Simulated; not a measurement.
rock salt PbSe, (001) cell, on its own PBE lattice.

```xyz
4
Lattice="4.3973 0.0000 0.0000 0.0000 4.3973 0.0000 0.0000 0.0000 6.2146" Properties=species:S:1:pos:R:3 pbc="T T T"
Pb     0.0000     0.0000     0.0000
Se     2.1987     2.1987     0.0000
Pb     2.1987     2.1987     3.1073
Se     0.0000     0.0000     3.1073
```

Levels used, each named beside its values: PBE (plane waves to 420 eV, PAW); r2SCAN (plane waves to 500 eV, PAW); PBE with spin-orbit coupling (plane waves to 420 eV, PAW); HSE06 (plane waves to 420 eV, PAW); HSE06 with spin-orbit coupling (plane waves to 420 eV, PAW). Geometries and values that name no level are of the first. Values not marked SOC have no spin–orbit coupling. Its k-point mesh 7×7×5, Fermi–Dirac width 0.01 eV. HSE06 ran on meshes of its own (5×5×3, 4×4×3); its edges and gaps are taken over the mesh and over extra points off it, mostly where PBE has its edges.

All levels ran on one geometry.

```csv
level,mesh,gap (eV),valence edge over the mean potential (eV),conduction edge (eV)
PBE,7×7×5,0.43,2.77,3.20
r2SCAN,7×7×5,0.72,2.61,3.34
HSE06,5×5×3,…,…,…
PBE+SOC,7×7×5,0.06,–,–
HSE06+SOC,4×4×3,…,…,…
```

Problem. What belongs in the gaps?

Solution. 
- HSE06, gap (eV): 0.85
- HSE06, valence edge over the mean potential (eV): 2.48
- HSE06, conduction edge (eV): 3.33
- HSE06+SOC, gap (eV): 0.28
- HSE06+SOC, valence edge over the mean potential (eV): 2.50
- HSE06+SOC, conduction edge (eV): 2.78
